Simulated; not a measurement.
Starting structure for CO on the 1x1 (100) surface of rock-salt TiN (cut with top plane N + Ti), one in a 2x2 cell, started at the site 'bridge N-Ti (span 2.1 Å)'.

Host crystal: rock-salt TiN, a metal or without a clear band gap (PBE).

```xyz
34
Lattice="6.0060 0.0000 0.0000 0.0000 6.0060 0.0000 0.0000 0.0000 25.5000" Properties=species:S:1:pos:R:3 pbc="T T T"
N      0.0000     0.0000     9.5196
N      0.0000     3.0030     9.5196
N      3.0030     0.0000     9.5196
N      3.0030     3.0030     9.5196
Ti     1.5015     1.5015     9.6874
Ti     1.5015     4.5045     9.6874
Ti     4.5045     1.5015     9.6874
Ti     4.5045     4.5045     9.6874
N      1.5015     1.5015    11.6639
N      1.5015     4.5045    11.6639
N      4.5045     1.5015    11.6639
N      4.5045     4.5045    11.6639
Ti     0.0000     0.0000    11.7209
Ti     0.0000     3.0030    11.7209
Ti     3.0030     0.0000    11.7209
Ti     3.0030     3.0030    11.7209
N      0.0000     0.0000    13.8361
N      0.0000     3.0030    13.8361
N      3.0030     0.0000    13.8361
N      3.0030     3.0030    13.8361
Ti     1.5015     1.5015    13.7791
Ti     1.5015     4.5045    13.7791
Ti     4.5045     1.5015    13.7791
Ti     4.5045     4.5045    13.7791
N      1.5015     1.5015    15.9804
N      1.5015     4.5045    15.9804
N      4.5045     1.5015    15.9804
N      4.5045     4.5045    15.9804
Ti     0.0000     0.0000    15.8126
Ti     0.0000     3.0030    15.8126
Ti     3.0030     0.0000    15.8126
Ti     3.0030     3.0030    15.8126
C      0.7508     0.7508    18.5604
O      0.7508     0.7508    19.7104
```

These are PBE (plane waves to 420 eV, PAW) values and carry that method's errors.

Model: 34-atom slab, 6.5 Å thick at the start under the adsorbate (thin: gaps and levels are the slab's own), 5x5x1 mesh, Fermi-Dirac 0.1 eV, dipole correction, 16 atoms held, the rest relaxed; held to the start's symmetry, so lower structures may exist; no spin, no spin-orbit, no U, no dispersion correction. Held atoms (counted from 1): 1, 2, 3, 4, 5, 6, 7, 8, 9, 10, 11, 12, 13, 14, 15, 16.

Which atoms move most when this structure relaxes, how far, and what energy is gained?

the energy falls by 0.72 eV. At the end it is bonded to Ti. In PBE it is, or lies within 0.03 eV of, the lowest of the starts that converged. Moves over a fifth of the largest (Å, atoms counted from 1):

```csv
atom,Δx,Δy,Δz
C33,-0.75,-0.75,-0.46
O34,-0.75,-0.75,-0.45
```

Path of the relaxation:

```tsv
step	E − E_final (eV)	largest force component (eV/Å)
1	0.716	1.132
3	0.530	2.444
5	0.277	1.493
7	0.087	0.696
9	0.010	0.087
11	0.002	0.568
13	0.000	0.011
15	0.000	0.005
```
